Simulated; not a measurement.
Band offset of Si/AlAs (110) on Si by the potential line-up, from a (110) superlattice of 7 layers of Si and 7 of AlAs (both in the zinc blende type), in-plane lattice that of Si; the cell holds Si14Al7As7. Offsets are the edge of AlAs less that of Si.

Levels used, each named beside its values: PBE (plane waves to 420 eV, PAW); HSE06 (plane waves to 420 eV, PAW). Geometries and values that name no level are of the first. Scalar-relativistic, without spin–orbit coupling; PBE gaps are too small against experiment. Its k-point mesh 6×5×1, Fermi–Dirac width 0.01 eV. HSE06 ran on meshes of its own (4×3×1, 5×4×5); its edges and gaps are taken over the mesh and over extra points off it, mostly where PBE has its edges.

```tsv
quantity (eV)	Si	AlAs
valence edge over the bulk's mean potential (HSE06)	4.333	1.270
conduction edge over the same (HSE06)	5.494	2.562
```

In the superlattice the mean electrostatic potential energy in AlAs lies +2.757 eV against that in Si (PBE).

Problem. Work out the offsets and the type of alignment.

Solution. Valence: 1.270 − (4.333) + (+2.757) = -0.31 eV. Conduction: 2.562 − (5.494) + (+2.757) = -0.18 eV. The junction is type II (staggered).
